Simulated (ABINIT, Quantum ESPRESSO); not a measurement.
An ABINIT input for a self-consistent single point of CaCl2 (P1, 6 atoms in the cell) (DFT, PBEsol, plane waves, norm-conserving pseudopotentials (PseudoDojo nc-sr-04 PBEsol standard)):

```
# CaCl2, PseudoDojo nc-sr-04 PBEsol standard
pp_dirpath "./"
pseudos "Ca.upf, Cl.upf"
acell 3*1.0 Angstrom
rprim
         6.1851330000    0.0000000000    0.0000000000
         0.0000000000    6.3363570000    0.0000000000
         0.0000000000    0.0000000000    4.0952140000
natom 6
ntypat 2
znucl 20 17
typat 1 1 2 2 2 2
xred
         0.4965420000    0.5045010000    0.5136650000
         0.9979250000    0.0095460000    0.9917400000
         0.7801200000    0.1635170000    0.5180310000
         0.2194120000    0.8215060000    0.4939510000
         0.2829900000    0.3219990000    0.0019560000
         0.7230100000    0.6789310000    0.9806570000
ecut 34
occopt 1
nband 26
kptopt 1
ngkpt 3 3 5
nshiftk 1
shiftk 0 0 0
nstep 60
toldfe 1.0e-09
diemac 9
prtwf 0
prtden 0
```

Give the Quantum ESPRESSO input for the same structure, mesh, smearing and functional.

This is the input that was run; spellings and numerical settings could be chosen otherwise.

```fortran
&CONTROL
 calculation = 'scf',
 prefix = 'run',
 outdir = './tmp/',
 pseudo_dir = './',
 tprnfor = .true.,
 tstress = .true.,
/
&SYSTEM
 ibrav = 0,
 nat = 6,
 ntyp = 2,
 ecutwfc = 70,
 occupations = 'fixed',
 nbnd = 30,
/
&ELECTRONS
 conv_thr = 1.0d-10,
/
ATOMIC_SPECIES
Ca    40.0780  Ca.upf
Cl    35.4500  Cl.upf
CELL_PARAMETERS {angstrom}
   6.1851330000     0.0000000000     0.0000000000
   0.0000000000     6.3363570000     0.0000000000
   0.0000000000     0.0000000000     4.0952140000
ATOMIC_POSITIONS {angstrom}
Ca    3.0711783101    3.1966984429    2.1035680993
Ca   -0.0128341510    0.0604868639   -0.0338264676
Cl    4.8251459560    1.0361020876    2.1214478036
Cl    1.3570924018    5.2053552936    2.0228350505
Cl    1.7503307877    2.0403006176    0.0080102386
Cl    4.4719130103    4.3019491944   -0.0792137244
K_POINTS {automatic}
3 3 5  0 0 0
```

Basis, cutoffs, solver keys and any potentials are the target program's own. This input uses DFT, PBEsol, plane waves, PseudoDojo standard norm-conserving (PBESOL) pseudopotentials.

The starting cell comes from a database of computed structures (which also holds hypothetical and non-ambient phases and stackings), without a prior relaxation at this level. Its atoms were displaced at random from the sites of space group no. 58. For this run, on top of that: lattice scaled by 0.98.
